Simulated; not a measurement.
# Several settings converged on a (100) slab of YN (cut from a parent of space group no. 225; 8 atoms in the cell)

```
CELL_PARAMETERS angstrom
      3.43343     0.00000     0.00000
     -3.43343     3.43343     0.00000
      0.00000     0.00000    21.28339
ATOMIC_POSITIONS crystal
  N  0.00000 0.00000 0.32889
  N  0.00000 0.50000 0.44296
  N  0.00000 0.00000 0.55703
  N  0.00000 0.50000 0.67110
  Y  0.00000 0.00000 0.44296
  Y  0.00000 0.50000 0.32889
  Y  0.00000 0.00000 0.67110
  Y  0.00000 0.50000 0.55703
```

Base method: PBE (plane waves, PAW).

Base settings: basis.ecutwfc = 420 eV; kpoints.mp_grid.grid = 9 9 1; hamiltonian.xc = pbe; hamiltonian.pseudopotentials = {kind: paw} (the program's default PAW files); scf.occupations.method = fermi_dirac; scf.occupations.width = 0.01 eV.

The count of work is k-points × plane waves × bands × iterations; it is no time. 

**The vacuum**

The mesh stays at the base's, so the ladder's end is converged at best in this setting alone.

Only quantities that move along the ladder and can be compared are tabulated.

```tsv
vacuum between outermost atoms (Å)	free energy less the last step's (meV/atom)	largest difference of a force vector from the last step's (eV/Å)	gap on the mesh (eV)	count of work / last
3.0	-94.07	0.710	0.189	0.18
4.0	-16.78	0.235	0.216	0.27
5.0	0.96	0.083	0.211	0.33
6.0	1.92	0.044	0.205	0.31
7.0	1.01	0.025	0.202	0.34
8.0	0.41	0.012	0.201	0.36
10.0	0.06	0.002	0.200	0.41
12.0	0.00	0.000	0.200	0.46
14.0	-0.01	0.000	0.200	0.51
17.0	-0.02	0.000	0.200	0.58
20.0	0.00	0.000	0.200	0.65
25.0	0.00	0.000	0.200	0.86
30.0	0.00	0.000	0.200	1.0
```

Smallest vacuum between outermost atoms (Å) that holds the free energy within 5 meV/atom of the last step, with all finer ones: 5.0, at 0.33 of the last step's count of work; the step before is off by 17 meV/atom.

Smallest vacuum between outermost atoms (Å) that holds the forces within 0.02 eV/Å of the last step, with all finer ones: 8.0, at 0.36 of the last step's count of work; the step before is off by 0.025 eV/Å.

**The plane-wave cutoff**

The mesh stays at the base's, so the ladder's end is converged at best in this setting alone.

Only quantities that move along the ladder and can be compared are tabulated.

```tsv
basis.ecutwfc	free energy less the last step's (meV/atom)	largest difference of a force vector from the last step's (eV/Å)	count of work / last
210 eV	1542.18	0.048	0.15
250 eV	531.02	0.086	0.20
295 eV	151.72	0.013	0.21
355 eV	25.11	0.003	0.28
420 eV	2.35	0.001	0.35
505 eV	0.24	0.000	0.46
630 eV	0.08	0.000	0.64
840 eV	0.00	0.000	1.0
```

Coarsest basis.ecutwfc that holds the free energy within 0.5 meV/atom of the last step, with all finer ones: 505 eV; the step before is off by 2.4 meV/atom.

Coarsest basis.ecutwfc that holds the forces within 0.005 eV/Å of the last step, with all finer ones: 355 eV, at 0.28 of the last step's count of work; the step before is off by 0.013 eV/Å.

On the base run: the starting cell has typed, rounded lattice constants, without a prior relaxation at this level. The slab is cut from that crystal, and its faces are unrelaxed. Its lattice was rescaled by up to half a per cent. Spin polarisation is off, though cut faces can carry moments; a gap of a slab can lie between surface states.

Left out of this page: 1 run of the series outside the window shown, repeating another row's setting, or not comparable.

Keys are those of the program.
